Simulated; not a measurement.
A computed series for Sr: alloy series

Consider Sr in the fcc (Cu type) structure (space group Fm-3m, No. 225; a = 5.923 Å).

The other end (x = 1) is Ca in the fcc (Cu type) structure (space group Fm-3m, No. 225): 40.58 Å³/atom, gap zero.

Ca replaces a fraction x of Sr; each row is one arrangement (x, atoms in the cell, starting space group or random), fully relaxed.

The values are results of PBEsol (plane waves to 420 eV, PAW, scalar-relativistic without spin-orbit coupling), not measurements.

Notes on the quantities. mixing energy: to 0.01 eV only: unlike meshes or grids; deviation of the volume from the linear: Vegard-type) interpolation.

```json
[
 {"change": "base", "mixing energy": "–", "density": "2.80 g/cm³", "deviation of the volume from the linear": "–"},
 {"change": "x(Ca) = 0.25, 4 atoms, C2/m", "mixing energy": "+0.01 eV/atom", "density": "2.57 g/cm³", "deviation of the volume from the linear": "-0.3 %"},
 {"change": "x(Ca) = 0.25, 4 atoms, R-3m", "mixing energy": "+0.02 eV/atom", "density": "2.57 g/cm³", "deviation of the volume from the linear": "…"},
 {"change": "x(Ca) = 0.5, 4 atoms, Pmmn", "mixing energy": "+0.01 eV/atom", "density": "2.31 g/cm³", "deviation of the volume from the linear": "-0.7 %"},
 {"change": "x(Ca) = 0.5, 4 atoms, P4/nmm", "mixing energy": "+0.01 eV/atom", "density": "2.30 g/cm³", "deviation of the volume from the linear": "-0.4 %"},
 {"change": "x(Ca) = 0.5, 4 atoms, R-3m", "mixing energy": "+0.02 eV/atom", "density": "2.30 g/cm³", "deviation of the volume from the linear": "-0.5 %"},
 {"change": "x(Ca) = 0.667, 3 atoms, I4/mmm", "mixing energy": "+0.01 eV/atom", "density": "2.10 g/cm³", "deviation of the volume from the linear": "-0.4 %"},
 {"change": "x(Ca) = 0.75, 4 atoms, C2/m", "mixing energy": "+0.01 eV/atom", "density": "1.99 g/cm³", "deviation of the volume from the linear": "-0.4 %"}
]
```

Question: Fill in the withheld entries from the trend.

Answer: 
- x(Ca) = 0.25, 4 atoms, R-3m, deviation of the volume from the linear: -0.2 %

Each cell is one ordered arrangement of few atoms, which overstates ordering effects compared with a random alloy. No phonon test of stability was made.

The program is an electronic-structure code.
